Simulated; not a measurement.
The reference is PbTiO$_{3}$ (space group P4mm, No. 99; a = 3.842 Å, c = 4.487 Å). Axes: x, y, z lie along a, b, c of the conventional cell.

All numbers come from r2SCAN, no spin-orbit coupling.

Base values:

```
Item                     Value
-------------  ---------------
Pressure             -0.01 GPa
Gap character  indirect, X → Z
```

Now apply this change: tensile biaxial strain of 1.67 % in the plane normal to [001], as in epitaxy on a mismatched substrate; the out-of-plane cell vector and the atoms relax.

What happens to the ratio −ε⊥/ε∥, pressure and gap character?

The ratio −ε⊥/ε∥ amounts to 2.94; the pressure (mean of the normal stresses, compression positive) drops by 1.366 GPa (-0.01 GPa → -1.37 GPa); the gap character stays indirect, X → Z.

With Pb present, leaving out spin-orbit coupling can change the band edges. Whether these cells are dynamically stable was not tested. The final runs are not spin-polarised.
